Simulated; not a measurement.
C interstitial started as a split pair with C in diamond (start: split with C along <100>; 216-site cell, 2×2×2 shifted sampling). These are PBE, PAW (plane waves to 420 eV) values and carry that method's errors. Total energies of the localised charge states, counted from that of charge +1, and their image corrections (point charge with alignment); the host's valence-band maximum lies at 13.244 eV on the cells' energy zero and its gap is 4.13 eV.

```csv
charge,moment (μB),E − E(first) (eV),correction (eV)
+1,1.0,0.000,0.375
0,2.0,14.389,0.000
−1,1.0,30.680,0.230
```

Question: Derive the transition levels above the valence-band maximum and say which of them are thermodynamic.

Answer: A level is the Fermi energy at which two charges have equal formation energy: ε(q/q′) = [E(q′) + corr(q′) − E(q) − corr(q)] / (q − q′) − E_VBM.
ε(+1/0) = [(14.389 + 0.000) − (0.000 + 0.375)] / 1 − 13.244 = 0.77 eV
ε(0/−1) = [(30.680 + 0.230) − (14.389 + 0.000)] / 1 − 13.244 = 3.28 eV
Thermodynamic levels at least 0.1 eV inside the gap: (+1/0) at 0.77 eV; (0/−1) at 3.28 eV. They hold to tenths of an eV in this cell. Charges with a result: +1, 0, −1. Others weren't obtained, and one of them could lie lower, also by skipping a charge. The geometries come from one start.
